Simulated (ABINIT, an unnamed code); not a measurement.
An unnamed-code input for a self-consistent single point of HfTeS (P3m1, 3 atoms in the cell) (DFT, PBEsol, plane waves, PAW files made with PBE):

Unnamed-code input:
```yaml
# HfTeS
crystal:
  lattice:
    - [3.815380, 0.000000, 0.000000]
    - [-1.907690, 3.304216, 0.000000]
    - [0.000000, 0.000000, 6.606120]
  atoms:
    - { symbol: Hf, position: [0.333333, 0.666667, 0.029860] }
    - { symbol: Te, position: [0.000000, 0.000000, 0.747430] }
    - { symbol: S, position: [0.666667, 0.333333, 0.222710] }
basis:
  ecutwfc: 420.0
kpoints:
  mp_grid: { grid: [8, 8, 4] }
hamiltonian:
  xc: pbesol
  pseudopotentials: { paw: { folder: ./paw }, kind: paw }
scf:
  occupations: { method: gaussian, width: 0.136 }
output:
  forces: true
  eigenvalues: true
  stress: true
```

Problem. Write the same calculation as an input for ABINIT.

Solution. This is the input that was run; spellings and numerical settings could be chosen otherwise.

```
# HfTeS, PseudoDojo nc-sr-04 PBEsol standard
pp_dirpath "./"
pseudos "Hf.upf, Te.upf, S.upf"
acell 3.8153799971 3.8153799971 6.6061200000 Angstrom
rprim
         1.0000000000    0.0000000002    0.0000000000
        -0.5000000002    0.8660254037    0.0000000000
         0.0000000000    0.0000000000    1.0000000000
natom 3
ntypat 3
znucl 72 52 16
typat 1 2 3
xred
         0.3333333333    0.6666666667    0.0298600000
         0.0000000000    0.0000000000    0.7474300000
         0.6666666667    0.3333333333    0.2227100000
ecut 1116 eV
occopt 7
tsmear 0.136 eV
nband 23
kptopt 1
ngkpt 8 8 4
nshiftk 1
shiftk 0 0 0
nstep 60
tolvrs 1.0e-11
prtwf 0
prtden 0
enunit 2
```

Basis settings and potentials, where a program has them, do not carry over. This input uses DFT, PBEsol, plane waves, norm-conserving pseudopotentials (PseudoDojo nc-sr-04 PBEsol standard).

The starting cell comes from a database of computed structures (which also holds hypothetical and non-ambient phases and stackings), without a prior relaxation at this level.
